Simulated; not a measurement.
Take C in the diamond structure (space group Fd-3m, No. 227) as the base.

```
CELL_PARAMETERS angstrom
      0.00000     1.78579     1.78579
      1.78579     0.00000     1.78579
      1.78579     1.78579     0.00000
ATOMIC_POSITIONS crystal
  C  0.00000 0.00000 0.00000
  C  0.25000 0.25000 0.25000
```

Cartesian axes are those of the cell as printed.

Computed with an electronic-structure code, PBE, PAW, cutoff 420 eV, no spin-orbit coupling.

Perturbation: the cell is compressed by 2.50 % along z with no lateral relaxation, atoms relaxed at fixed cell.

Problem. Predict the stress tensor and what it implies for the stiffness.

Solution. Stress of the strained cell less that of the base (GPa, compression positive):
```
   3.67    0.00    0.00
   0.00    3.67    0.00
   0.00    0.00   27.14
```

Then −Δσ_ii/ε with ε = -0.0250 gives secant stiffness values (nonlinear terms included at this strain): C33 ≈ 1090 GPa, C13 ≈ 147 GPa and C23 ≈ 147 GPa.

As a check, the harmonic strain energy −½ V₀ Δσ:ε is 12 meV/atom; the computed energy rise is 12 meV/atom.

No phonon test of stability was made.
